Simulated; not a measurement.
# Migration barriers: interstitial H in CsCl (Pm-3m), charge state +1

Defect migration in CsCl (Pm-3m): interstitial H, charge state +1. Computed with PBE, PAW (plane waves to 420 eV).

Cell of 54 host sites held at the relaxed PBE lattice; the Γ point alone; Fermi-Dirac width 0.01 eV, spin-restricted; finite-size errors left in. No zero-point or tunnelling terms. Spin-orbit coupling is left out. The charge state is imposed; whether it is stable for some Fermi level was not computed. Sites that were not tried may lie lower.

Barriers: single points on a 2×2×2 k-point mesh shifted by half a step at the bands' geometries.

| Route | Start site over the lowest site run (eV) | Hop (Å) | Forward barrier (eV) | Backward barrier (eV) | Neighbours at the start | Neighbours at the saddle | Saddle order | Forward, on the band's own sampling (eV) |
|---|---|---|---|---|---|---|---|---|
| several atoms move together, H the farthest | 0.00 | 2.97 | 0.52 | 0.52 | Cl at 1.57, Cl at 1.58 Å | Cl at 1.30 Å | not checked, on a symmetry element | 0.52 |

Paths come from CI-NEB runs.  A band can be held on a symmetry element, so unchecked saddle points there may be too high.

The whole set of runs took about 0.6 core-hours (a rough figure).
